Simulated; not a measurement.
Partial pair distribution functions of a relaxed model of amorphous Nb₂₄O₆₀, broadened by 0.06 Å; density 4.10 g/cm³. These are PBE, scalar-relativistic without spin-orbit coupling (plane waves to 420 eV, PAW) values and carry that method's errors.

It comes from a melt-quench run on a machine-learned potential (CHGNet), relaxed afterwards by DFT. O atoms were pushed apart under 1.9 Å during the dynamics, to hinder bonds among them. The hot cell started wider than the set density and was brought back towards it in steps. It is the lowest in DFT energy of 4 quenches. It is a model cell: composition and starting density were chosen by hand, and all elements were melted together. No dispersion term was used. A short ab initio anneal came between quench and relaxation. Its density started from a set value of 4.10 and ended at 4.10 g/cm³. The simulated quench (nominally 84 K/ps over its main leg) is rapid and tends to freeze in more defects than a deposited or slowly cooled glass has. One small periodic cell is one sample of the glass; other quenches scatter about these values. The volume was held where the preparation left it and the shape relaxed, at a PBE pressure of 0.7 GPa. Stress components on the final sampling reach 0.8 GPa.

| r (Å) | g Nb-O | g Nb-Nb | g O-O |
|---|---|---|---|
| 1.55 | 0.00 | 0.00 | 0.00 |
| 1.65 | 0.21 | 0.00 | 0.00 |
| 1.75 | 2.44 | 0.00 | 0.00 |
| 1.85 | 6.80 | 0.00 | 0.00 |
| 1.95 | 6.75 | 0.00 | 0.00 |
| 2.05 | 3.91 | 0.00 | 0.00 |
| 2.15 | 2.24 | 0.00 | 0.00 |
| 2.25 | 0.70 | 0.00 | 0.00 |
| 2.35 | 0.48 | 0.00 | 0.10 |
| 2.45 | 0.20 | 0.00 | 0.50 |
| 2.55 | 0.13 | 0.00 | 1.15 |
| 2.65 | 0.01 | 0.00 | 2.41 |
| 2.75 | 0.05 | 0.00 | 3.23 |
| 2.85 | 0.16 | 0.00 | 2.94 |
| 2.95 | 0.06 | 0.04 | 2.18 |
| 3.05 | 0.08 | 0.38 | 1.60 |
| 3.15 | 0.06 | 0.72 | 1.12 |
| 3.25 | 0.07 | 0.57 | 1.07 |
| 3.35 | 0.22 | 0.47 | 0.82 |
| 3.45 | 0.35 | 1.26 | 0.50 |
| 3.55 | 0.43 | 2.41 | 0.59 |
| 3.65 | 0.70 | 4.20 | 0.79 |
| 3.75 | 1.00 | 3.58 | 0.88 |
| 3.85 | 1.43 | 2.50 | 1.05 |
| 3.95 | 1.38 | 1.59 | 0.99 |
| 4.05 | 1.33 | 0.56 | 0.81 |
| 4.15 | 1.42 | 0.24 | 0.72 |
| 4.25 | 1.73 | 0.38 | 0.76 |
| 4.35 | 1.87 | 0.15 | 0.62 |
| 4.45 | 1.83 | 0.38 | 0.60 |
| 4.55 | 1.70 | 0.59 | 0.67 |
| 4.65 | 1.48 | 0.87 | 0.75 |
| 4.75 | 1.29 | 0.83 | 0.88 |
| 4.85 | 1.08 | 0.76 | 0.99 |
| 4.95 | 0.88 | 1.15 | 0.92 |
| 5.05 | 0.63 | 0.97 | 1.09 |
| 5.15 | 0.65 | 0.97 | 1.19 |
| 5.25 | 0.72 | 1.00 | 1.21 |
| 5.35 | 0.72 | 1.39 | 1.25 |

Within 2.62 Å each Nb has 5.38 O neighbours on average.
